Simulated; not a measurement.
Adsorption energy and surface dipole of CO on the 1x1 (10-10) surface of wurtzite GaN (cut with top plane Ga + N), one in a 2x1 cell, started at the site 'top Ga', worked from the runs' numbers; total energies count from the potentials' own zero.

Level of theory: PBE with D3(BJ) dispersion (plane waves to 420 eV, PAW).

Set-up: 34 atoms, 9.3 Å thick at the start under the adsorbate (thin: gaps and levels are the slab's own); mesh 3x4x1; 0.01 eV smearing; dipole correction on; 16 atoms held, the rest relaxed; held to the start's symmetry, so lower structures may exist; no spin, no spin-orbit, no U. At the end it is bonded to Ga + N. In D3-corrected PBE it is, or lies within 0.03 eV of, the lowest of the starts that converged.

```tsv
quantity	value
slab with the adsorbate	-67504.133 eV
clean slab, same cell and mesh	-66686.574 eV
reference, CO(g)	-816.620 eV
area of the cell	33.75 Å²
change of the step from the bottom to the top vacuum level	1.483 eV
```

What is the adsorption energy against this reference?

E(slab + adsorbate) − E(slab) − E(reference) = -0.94 eV, so in this state the adsorbate is more stable than in the reference, at a coverage of 2.96 a nm².

What dipole does adsorption add to the slab along the outward normal (Helmholtz relation, ε₀ = 0.005526 e/(V·Å))?

p = −ε₀·A·ΔV = -0.277 e·Å = -1.33 D; its negative end points to the vacuum, which raises the vacuum level.
